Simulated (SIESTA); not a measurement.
A user runs SIESTA on CsSO₃ (R3m, 5 atoms in the cell) and asks whether the run is sound. The aim is a self-consistent single point with DFT, LDA PW92, numerical atomic orbitals DZP, PseudoDojo LDA standard norm-conserving potentials (rewritten from UPF to PSML).

This input was run:

```
# files in the folder: Cs.psml S.psml O.psml (PseudoDojo LDA standard)
SystemName  CsSO3
SystemLabel CsSO3

NumberOfAtoms                5
NumberOfSpecies              3
%block ChemicalSpeciesLabel
  1 55 Cs
  2 16 S
  3 8 O
%endblock ChemicalSpeciesLabel
LatticeConstant              1.0 Ang
%block LatticeVectors
     3.147715000    1.817334000    3.489040000
    -3.147715000    1.817334000    3.489040000
     0.000000000   -3.634668000    3.489040000
%endblock LatticeVectors
AtomicCoordinatesFormat      Fractional
%block AtomicCoordinatesAndAtomicSpecies
     0.996360000    0.996360000    0.996360000  1
     0.442340000    0.442340000    0.442340000  2
     0.536330000    0.536330000    0.139430000  3
     0.139430000    0.536330000    0.536330000  3
     0.536330000    0.139430000    0.536330000  3
%endblock AtomicCoordinatesAndAtomicSpecies

XC.functional                LDA
XC.authors                   PW92
PAO.BasisSize                DZP
PAO.EnergyShift              0.01 Ry
PAO.SplitNorm                0.001
PAO.SplitTailNorm            false
MeshCutoff                   400 Ry
%block kgrid.MonkhorstPack
    7   0   0  0.0
    0   7   0  0.0
    0   0   7  0.0
%endblock kgrid.MonkhorstPack
OccupationFunction           MP
OccupationMPOrder            0
ElectronicTemperature        232.09 K

MaxSCFIterations             150
SCF.Mixer.Method             Pulay
SCF.Mixer.Weight             0.25
SCF.Mixer.History            8
SCF.DM.Tolerance             1.0E-05
Diag.ParallelOverK           true
WriteForces                  true
```

The program printed (abridged):

```
reinit: Reading from file input.fdf

reinit: System Name: CsSO3
reinit: System Label: CsSO3

coor:   Atomic-coordinates input format  =     Fractional

siesta: Atomic coordinates (Bohr) and species
siesta:      0.00000   0.00000  19.70799  1        1
   [... lines left out ...]
diag: Orthogonalization factor                      =  0.100E-05
diag: Memory factor                                 =  1.0000

superc: Internal auxiliary supercell:     5 x     5 x     5  =     125
superc: Number of atoms, orbitals, and projectors:    625   7625   9375

                        Single-point calculation

superc: Internal auxiliary supercell:     5 x     5 x     5  =     125
superc: Number of atoms, orbitals, and projectors:    625   7625   9375

outcell: Unit cell vectors (Ang):
        3.147715    1.817334    3.489040
       -3.147715    1.817334    3.489040
        0.000000   -3.634668    3.489040

outcell: Cell vector modules (Ang)   :    5.038275    5.038275    5.038275
outcell: Cell angles (23,13,12) (deg):     77.3292     77.3292     77.3292
outcell: Cell volume (Ang**3)        :    119.7533
new_DM -- step:     1
Initializing Density Matrix...

Attempting to read DM from file... Failed...
DM filled with atomic data:

InitMesh: MESH = 60 x 60 x 60 = 216000
InitMesh: Mesh cutoff (required, used) =   400.000   425.542 Ry

stepf: Methfessel-Paxton step function
       Using Hermite-Gauss polynomials of order  0
        iscf     Eharris(eV)        E_KS(eV)     FreeEng(eV)     dDmax    Ef(eV) dHmax(eV)
   scf:    1    -2261.129246    -2277.563543    -2277.563641 83.226115 -5.222112  5.789879
   scf:    2    -2284.939295    -2282.144105    -2282.144213  2.375669 -5.410006  1.737990
   scf:    3    -2282.649207    -2282.520570    -2282.520686  1.426751 -5.438712  0.758226
   scf:    4    -2282.556994    -2282.541316    -2282.541435  2.275486 -5.423666  0.287916
   scf:    5    -2282.538944    -2282.542027    -2282.542149  0.634467 -5.397583  0.137144
   [... 4 lines left out ...]
   scf:   10    -2282.544639    -2282.544639    -2282.544760  0.000905 -5.383000  0.000148
   scf:   11    -2282.544639    -2282.544639    -2282.544760  0.000130 -5.382994  0.000025
   scf:   12    -2282.544639    -2282.544639    -2282.544760  0.000103 -5.382990  0.000001
   scf:   13    -2282.544639    -2282.544639    -2282.544760  0.000006 -5.382990  0.000001
SCF Convergence by DM+H criterion
max |DM_out - DM_in|         :     0.0000058946
max |H_out - H_in|      (eV) :     0.0000005988
SCF cycle converged after 13 iterations

Using DM_out to compute the final energy and forces

siesta: E_KS(eV) =            -2282.5446

siesta: E_KS - E_eggbox =     -2282.5446

siesta: Atomic forces (eV/Ang):
     1    0.000000    0.000000   -0.162301
     2    0.000000   -0.000003    0.787131
     3   -0.000000    0.973212   -0.205182
     4   -0.842821   -0.486604   -0.205180
     5    0.842821   -0.486604   -0.205180
   Tot   -0.000000    0.000001    0.009288
   Max    0.973212
   Res    0.490824    sqrt( Sum f_i^2 / 3N )
   Max    0.973212    constrained

   [... lines left out ...]
siesta: FreeEng =     -2282.544760
   [... lines left out ...]
siesta:    -0.000000    0.003555    0.000000
siesta:    -0.000000    0.000000    0.018486

siesta: Cell volume =        119.753263 Ang**3

siesta: Pressure (static):
siesta:                Solid            Molecule  Units
siesta:          -0.00009292         -0.00019930  Ry/Bohr**3
siesta:          -0.00853197         -0.01829917  eV/Ang**3
siesta:         -13.66971903        -29.31849995  kBar
```

Is this run sound? If not, what is wrong?

The run is not sound. The fault is a split norm that is too small. The second zeta is cut where the first orbital's tail holds this norm, and with so small a value it nearly repeats the first zeta and adds little freedom to the basis. To fix it, use the usual split norm. The run converged in 13 iterations without an error; against the sound input the free energy goes up by 121 meV/atom, the pressure goes from -3.13 to -1.37 GPa and the largest force goes from 0.226 to 0.995 eV/Å. The full log also holds: “* WARNING: effective split_norm is quite small. Orbitals will be very similar.”.

An input that runs soundly differs in these lines (not the only fix; some lines may just follow from the change or write a value another way):
```diff
-PAO.SplitNorm                0.001
-PAO.SplitTailNorm            false
```

With that input, the run converged in 11 iterations: free energy E − TS -2283.1478 eV; Fermi level (on the code's own zero) -5.26 eV; pressure -3.13 GPa; largest force (vector length) 0.226 eV/Å (DFT, LDA PW92, numerical atomic orbitals DZP, PseudoDojo LDA standard norm-conserving potentials (rewritten from UPF to PSML)).

On the sound input: the starting cell comes from a database of computed structures (which also holds hypothetical and non-ambient phases and stackings), without a prior relaxation at this level. Both runs are without spin polarisation, though the cell holds an odd number of electrons (33): a magnetic state, with an unpaired electron on the SO₃ unit, may lie lower and was not tried. Values carry the incompleteness of an atom-centred basis. With a pressure of about -3 GPa the cell is away from its equilibrium volume at this level.
